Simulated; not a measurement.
Start of a relaxation of ZrS2 on CaF2-ML (ZrS2 octahedral (1T); with F of the lower layer towards S of the upper; CaF2-ML a predicted or substrate-bound sheet, here free; layers strained to one cell):

```yaml
crystal:
  lattice:
    - [3.59184, 0.00000, 0.00000]
    - [-1.79592, 3.11062, 0.00000]
    - [0.00000, 0.00000, 25.90000]
  atoms:
    - { symbol: F, position: [0.66667, 0.33333, 0.34749] }
    - { symbol: Ca, position: [0.00000, 0.00000, 0.38417] }
    - { symbol: F, position: [0.33333, 0.66667, 0.42085] }
    - { symbol: S, position: [0.33333, 0.66667, 0.54054] }
    - { symbol: Zr, position: [0.00000, 0.00000, 0.59653] }
    - { symbol: S, position: [0.66667, 0.33333, 0.65251] }
```

Calculation: PBE (plane waves to 420 eV, PAW). Spin–orbit coupling is left out. Its k-point mesh 9×9×1, Fermi–Dirac width 0.01 eV. A dipole correction is on.

Without a dispersion term the force test is met over a range of spacings. Held fixed: the whole cell; free forces relaxed under 0.012 eV/Å.

Question: What does it relax into, and how much energy is released?

Answer: The energy falls by 0.059 eV, and the end has space group P3m1, which the start had and the run cannot lower; the largest move of an atom within the cell is 0.490 Å (S6).

```yaml
crystal:
  lattice:
    - [3.59184, 0.00000, 0.00000]
    - [-1.79592, 3.11062, 0.00000]
    - [0.00000, 0.00000, 25.90000]
  atoms:
    - { symbol: F, position: [0.66667, 0.33333, 0.32959] }
    - { symbol: Ca, position: [0.00000, 0.00000, 0.36684] }
    - { symbol: F, position: [0.33333, 0.66667, 0.40410] }
    - { symbol: S, position: [0.33333, 0.66667, 0.55626] }
    - { symbol: Zr, position: [0.00000, 0.00000, 0.61386] }
    - { symbol: S, position: [0.66667, 0.33333, 0.67144] }
```
